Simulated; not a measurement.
Base system: TiC in the rock salt structure (space group Fm-3m, No. 225; a = 4.329 Å).

The other end (x = 1) is TiSn in the rock salt structure (space group Fm-3m, No. 225; a hypothetical phase, not in the database extracts checked): 21.77 Å³/atom, gap zero; this end may not be an ambient phase.

Computed with r2SCAN/PAW, scalar-relativistic without spin-orbit coupling, earlier PAW set.

Modification: a fraction x = 0.25 of the C sites is given to Sn, ordered in a cell of 8 atoms (starting symmetry Cmmm) and fully relaxed.

Starting cell:

```xyz
8
Lattice="0.0000 -2.3541 -2.3541 -4.7082 2.3541 -2.3541 4.7082 2.3541 -2.3541" Properties=species:S:1:pos:R:3 pbc="T T T"
C      0.0000     0.0000     0.0000
Sn    -2.3541     2.3541    -4.7082
C     -2.3541     0.0000    -2.3541
C      0.0000     2.3541    -2.3541
Ti    -2.3541     2.3541    -2.3541
Ti     0.0000     2.3541    -4.7082
Ti     0.0000     0.0000    -2.3541
Ti     2.3541     2.3541    -2.3541
```

Question: How does this affect the deviation of the volume from the linear?

Answer: The deviation of the volume from the linear (Vegard-type) interpolation is -2.6 %.

Question: Estimate the effect on the mixing energy.

Answer: The mixing energy amounts to +0.45 eV/atom (to 0.01 eV only: unlike meshes or grids) (against an end that may be hypothetical).

These are small ordered cells, not random alloys; other orderings at the same x differ. Stability against distortions was not tested. The final runs are not spin-polarised.
